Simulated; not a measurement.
## Be(S,Se): Be2SSe

A 16-atom cell of Be(S,Se) started in the zinc blende structure, site fractions S 0.500, Se 0.500, short-range order -0.33 among the nearest mixed sites (0 is random, a negative value favours unlike neighbours), space group P-4m2 at the end, an ordered arrangement that its symmetry holds.

The mixing enthalpy is taken against the end members in the zinc blende type, relaxed in the same cell and mesh.

Computed with PBE (plane waves to 420 eV, PAW). Spin–orbit coupling is left out; PBE gaps are too small against experiment. Its k-point mesh 4×4×4, Fermi–Dirac width 0.01 eV.

The volume per atom is 15.90 Å³. The Be–Se bonds (within 1.22 times the sum of covalent radii) is 2.217 Å on average, from 2.217 to 2.217 (16), the Be–S bonds (within 1.22 times the sum of covalent radii) comes out as 2.139 Å on average, from 2.139 to 2.139 (16) and the mixing enthalpy per site of the mixed sublattice comes out as 32 meV. The departure of the mean lattice parameter from Vegard's line is under 0.15 %, inside the noise of the relaxations and the PBE gap over the mesh and listed points off it is 2.54 eV.

```
CELL_PARAMETERS angstrom
      0.00000     5.02625     5.03026
      5.03026     0.00000     5.03026
      5.03026     5.02625     0.00000
ATOMIC_POSITIONS crystal
  Be 0.99328 0.00672 0.99328
  Be 0.00672 0.99328 0.50672
  Be 0.99328 0.50672 0.99328
  Be 0.00672 0.49328 0.50672
  Be 0.50672 0.99328 0.00672
  Be 0.49328 0.00672 0.49328
  Be 0.50672 0.49328 0.00672
  Be 0.49328 0.50672 0.49328
  Se 0.12500 0.12500 0.12500
  S  0.12500 0.12500 0.62500
  Se 0.12500 0.62500 0.12500
  S  0.12500 0.62500 0.62500
  S  0.62500 0.12500 0.12500
  Se 0.62500 0.12500 0.62500
  S  0.62500 0.62500 0.12500
  Se 0.62500 0.62500 0.62500
```
